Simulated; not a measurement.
## AlN: response to strain

The parent structure is AlN in the zinc blende structure (space group F-43m, No. 216; a = 4.342 Å). Axes: x, y, z lie along the cube axes.

Strains are applied to the cell and any free atomic positions relax; under biaxial strain the out-of-plane vector relaxes too.

All numbers come from LDA (PAW; 420 eV plane waves; scalar-relativistic without spin-orbit coupling).

Notes on the quantities. in-plane stress: mean in-plane stress (compression positive).

| change | in-plane stress | volume per atom | electron mass |
|---|---|---|---|
| base | – | 10.23 Å³ | 0.52 mₑ along k, 0.32 mₑ across (at X) |
| biaxial strain −2.50 %, plane normal [001], relaxed out of plane | +8.0 GPa | 9.98 Å³ | – |
| biaxial strain −2.00 %, plane normal [001], relaxed out of plane | +6.2 GPa | 10.04 Å³ | – |
| biaxial strain −1.50 %, plane normal [001], relaxed out of plane | +4.6 GPa | 10.09 Å³ | 0.50 mₑ along k, 0.33 mₑ across (at X) |
| biaxial strain −1.00 %, plane normal [001], relaxed out of plane | +3.0 GPa | 10.14 Å³ | 0.51 mₑ along k, 0.32 mₑ across (at X) |
| biaxial strain −0.50 %, plane normal [001], relaxed out of plane | +1.4 GPa | 10.19 Å³ | 0.52 mₑ along k, 0.32 mₑ across (at X) |
| biaxial strain +1.00 %, plane normal [001], relaxed out of plane | -2.7 GPa | 10.32 Å³ | 0.50 mₑ along k, 0.33 mₑ across (at X) |
| biaxial strain +1.50 %, plane normal [001], relaxed out of plane | -3.9 GPa | ___ | 0.50 mₑ along k, 0.34 mₑ across (at X) |
| biaxial strain +2.00 %, plane normal [001], relaxed out of plane | -5.1 GPa | ___ | 0.48 mₑ along k, 0.34 mₑ across (at X) |
| biaxial strain +2.50 %, plane normal [001], relaxed out of plane | -6.3 GPa | 10.44 Å³ | 0.47 mₑ along k, 0.35 mₑ across (at X) |

Q: Some entries are withheld; estimate them.

A: 
- biaxial strain +1.50 %, plane normal [001], relaxed out of plane, volume per atom: 10.36 Å³
- biaxial strain +2.00 %, plane normal [001], relaxed out of plane, volume per atom: 10.40 Å³

The levels and masses belong to the bands next to the band gap. Effective masses come from finite differences of ±0.01 Å⁻¹. Along k means along the line from Γ to the band edge. Whether these cells are dynamically stable was not tested. This is not the structure that AlN has at room temperature and ambient pressure.
